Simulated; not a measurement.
**What Zr on a Nb site, symmetric start does to Nb**

The parent structure is a 12-atom supercell of Nb in the bcc (W type) structure (space group Im-3m, No. 229; a = 3.303 Å) at its relaxed geometry.

It is then changed as follows: a neutral Zr on a Nb site, symmetric start, atoms relaxed at fixed cell.

Level of theory: plane-wave PAW DFT at the r2SCAN level (unnamed code 500 eV), without spin-orbit coupling. Γ-centred 7×7×5 mesh, Fermi–Dirac width 0.05 eV.

```tsv
quantity	base	changed	shift
pressure	0.3 GPa	3.4 GPa	+3.1 GPa
energy gained by relaxation	–	0.05 eV	–
largest displacement of a host atom from its site in the perfect cell	–	0.06 Å	–
```

Final structure:

```xyz
12
Lattice="-3.3027 3.3027 3.3027 3.3027 -3.3027 3.3027 4.9540 4.9540 -1.6513" Properties=species:S:1:pos:R:3 pbc="T T T"
Zr     0.0000     0.0000     0.0000
Nb     6.6054     3.3027     0.0000
Nb    -1.6513     1.6513     1.6513
Nb     0.0000     0.0000     3.3027
Nb     1.6843     1.6843     1.6836
Nb     3.2741     3.2741     0.0317
Nb     3.3147    -0.0025     3.3030
Nb     4.9565     1.6394     1.6510
Nb    -0.0025     3.3147     3.3030
Nb     1.6394     4.9565     1.6510
Nb     1.6800     1.6800     4.9224
Nb     3.2697     3.2697     3.2705
```

In so small a cell the defect repeats every few ångströms: this is an ordered compound, not a dilute defect. The defect started on the symmetric site and kept its symmetry, so it may sit on a saddle. All final runs are without spin polarisation. An odd electron count without spin: ZrNb11. The defect cell is not spin-polarised.
